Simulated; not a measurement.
## Harmonic thermodynamics of BP in the zinc blende structure

Per mole of formula units at the relaxed static volume; finite displacements on a 8×8×8 mesh, PBEsol density-functional theory (plane waves, PAW), k mesh 8×8×8; sums on an interpolated 16×16×16 mesh. Dynamical quadrupoles are not included, which affects long acoustic waves in this non-centrosymmetric crystal. Zero-point energy 19.55 kJ/mol.

```csv
T (K),F_vib (kJ/mol),S (J/mol/K),C_V (J/mol/K)
100,19.50,2.1,6.0
150,19.30,5.8,12.7
200,18.90,10.3,19.0
250,___,___,___
300,17.38,20.1,29.3
400,14.89,29.5,36.0
600,7.31,45.6,42.7
800,-3.12,58.3,45.6
1000,-15.85,68.7,47.1
```

Question: Complete the blanks.

Answer: 
- 250, F_vib (kJ/mol): 18.26
- 250, S (J/mol/K): 15.2
- 250, C_V (J/mol/K): 24.6

Whether this phase is the stable one at each condition was not tested.

The program is a quantum-chemistry and plane-wave code.
